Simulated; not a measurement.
```
CELL_PARAMETERS angstrom
      4.19648     0.00000     0.00000
      0.00000     6.82890     0.00000
      0.00000     0.00000    27.99182
ATOMIC_POSITIONS crystal
  Cd 0.00000 0.00211 0.99992
  S  0.00000 0.38006 0.00001
  Cd 0.50000 0.50229 0.04344
  S  0.50000 0.87966 0.04344
  Cd 0.50000 0.00359 0.12997
  S  0.50000 0.38015 0.13004
  Cd 0.00000 0.50361 0.17328
  S  0.00000 0.88018 0.17323
  Cd 0.00000 0.00361 0.25979
  S  0.00000 0.38018 0.25984
  Cd 0.50000 0.50359 0.30310
  S  0.50000 0.88015 0.30303
  Cd 0.50000 0.00229 0.38963
  S  0.50000 0.37966 0.38963
  Cd 0.00000 0.50211 0.43316
  S  0.00000 0.88006 0.43306
  Mg 0.00000 0.99971 0.51623
  S  0.00000 0.36870 0.51925
  Mg 0.50000 0.50052 0.55584
  S  0.50000 0.87038 0.55364
  Mg 0.50000 0.99831 0.63649
  S  0.50000 0.36997 0.63855
  Mg 0.00000 0.49869 0.67614
  S  0.00000 0.87009 0.67414
  Mg 0.00000 0.99869 0.75693
  S  0.00000 0.37009 0.75893
  Mg 0.50000 0.49831 0.79658
  S  0.50000 0.86997 0.79452
  Mg 0.50000 0.00052 0.87723
  S  0.50000 0.37038 0.87943
  Mg 0.00000 0.49971 0.91684
  S  0.00000 0.86870 0.91382
```

Levels used, each named beside its values: PBE (plane waves to 420 eV, PAW); HSE06 (plane waves to 420 eV, PAW). Geometries and values that name no level are of the first. Spin–orbit coupling is left out; PBE gaps are too small against experiment. Its k-point mesh 6×4×1, Fermi–Dirac width 0.01 eV. HSE06 ran on meshes of its own (5×3×3); its edges and gaps are taken over the mesh and over extra points off it, mostly where PBE has its edges.

**Question.** This cell holds two materials in layers. Name them, and give its gap and band alignment.

**Answer.** A (10-10) superlattice of 4 layers of CdS and 4 of MgS (both in the wurtzite type), in-plane lattice that of CdS; the cell holds Cd8S16Mg8 (MgS held in this type, which need not be the stable form). Offsets are the edge of MgS less that of CdS.
The strain of bulk MgS held on this lattice, in plane and along the normal is +3.50 and +5.18 %, then -4.03 % and the PBE gap of the superlattice over the mesh and listed points off it is 1.53 eV. The valence offset, MgS less CdS (PBE) comes out as -0.55 eV. The valence offset, MgS less CdS (HSE06 edges on the PBE line-up) comes out as -0.62 eV.
